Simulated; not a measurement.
Base system: TiN in the rock salt structure (space group Fm-3m, No. 225; a = 4.233 Å; relaxed with 0.1 eV smearing). Axes: x, y, z lie along the cube axes.

Computed with r2SCAN (PAW; 500 eV plane waves; no spin-orbit coupling).

A first run, uniaxial strain ε_zz = +2.01 %, gives secant values C11 ≈ 550 GPa and C12 ≈ 130 GPa from its stress. A second run applies isotropic strain +1.28 %.

Q: What does linear elasticity predict for the bulk modulus −ΔP/(ΔV/V₀) in the second run, and what does the run give?

A: Linear elasticity: (C11 + 2 C12)/3 = 270 GPa. The run gives 270 GPa; any difference comes from nonlinear terms at these strains and numerical noise.

Stability against distortions was not tested. All final runs are without spin polarisation.
